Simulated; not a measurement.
A bare Rh wire along [110], 35 atoms a period, relaxed period 2.672 Å, atoms relaxed at each strain.

```csv
strain,energy (meV a period),axial force (nN)
-0.015,+139.8,-11.55
+0.015,+123.4,+9.55
```

Computed with PBE (plane waves to 420 eV, PAW). Mesh 1×1×24. No spin polarisation, so a magnetic state wasn't tested. One-dimensional cell, images about 11 Å apart. An idealised model, cut from the bulk lattice. It keeps the symmetry and period of its start, so it need not be a minimum against all distortions. Buckling under compression is shut out by symmetry and the short period. Energies are free energies at a Fermi–Dirac width of 0.05 eV, from the unstrained cell.

Largest distance between nuclei across the axis 13.9 Å.

### Question
Work out the axial stiffness dF/dε in two ways, and what it means for a modulus.

### Answer
From the forces: (+9.55 − (-11.55))/0.030 = 703 nN. From the energies: (E₊ + E₋)/(ε² c) = 0.2632 eV/(0.015² × 2.672 Å) = 437.8 eV/Å = 701 nN. The two agree to within 1 %. A modulus needs an area, which is a convention at this size: a disc as wide as the nuclei (13.9 Å) gives 463 GPa, one 2.5 Å wider 333 GPa.
